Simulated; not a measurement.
Sn on the P site (Sn_P) in zinc-blende BP (start: the P site; 64-site cell, 2×2×2 shifted sampling). These are PBE, PAW (plane waves to 420 eV) values and carry that method's errors. Total energies of the localised charge states, counted from that of charge 0, and their image corrections (point charge with alignment); the host's valence-band maximum lies at 9.171 eV on the cells' energy zero and its gap is 1.25 eV.

```json
[
 {"charge": "0", "moment (μB)": "1.0", "E − E(first) (eV)": "0.000", "correction (eV)": "0.000"},
 {"charge": "−1", "moment (μB)": "not spin-polarised", "E − E(first) (eV)": "9.383", "correction (eV)": "-0.026"}
]
```

Q: Derive the transition levels above the valence-band maximum and say which of them are thermodynamic.

A: A level is the Fermi energy at which two charges have equal formation energy: ε(q/q′) = [E(q′) + corr(q′) − E(q) − corr(q)] / (q − q′) − E_VBM.
ε(0/−1) = [(9.383 + -0.026) − (0.000 + 0.000)] / 1 − 9.171 = 0.19 eV
Thermodynamic levels at least 0.1 eV inside the gap: (0/−1) at 0.19 eV. They hold to tenths of an eV in this cell. Only the charges listed were compared. At charge +1 the carrier sat in host band states, shallow at most.
